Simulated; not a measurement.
## Point defect N interstitial in hcp Ti

Calculation: PBE, PAW (plane waves to 420 eV). Set-up: 48-site cell; 4×4×4 shifted k-points; start: void with 4Ti nearest; no Hubbard U; finite-size errors of tenths of an eV; the relaxation kept the symmetry of the starting site; flagged in the runs: a host that isn't quite at rest in this cell.

Neighbours after relaxation, in Å: of the N atom: Ti 1.91, Ti 1.91, Ti 1.91, Ti 2.18, Ti 2.18.

Formation energies E_f are those of the neutral cell. Chemical conditions: impurity bounded by its compound with the host (Δμ(N) = -3.43 eV, bounded by rock-salt TiN; only phases computed here count, gases as isolated molecules at 0 K). Reference phases: N: N2 molecule in a box.

The name describes the start; the neighbours show where the atoms ended.

```
charge         moment (μB)  largest move off a lattice site (Å)  E_f, impurity bounded by its compound with the host (eV)
------  ------------------  -----------------------------------  --------------------------------------------------------
0       not spin-polarised                                 0.22                                                      1.32
```

Not the lowest form: the same atoms on another site or from another start ended lower, by 1.66 eV at charge 0.

Flagged in the runs: a host that isn't quite at rest in this cell.
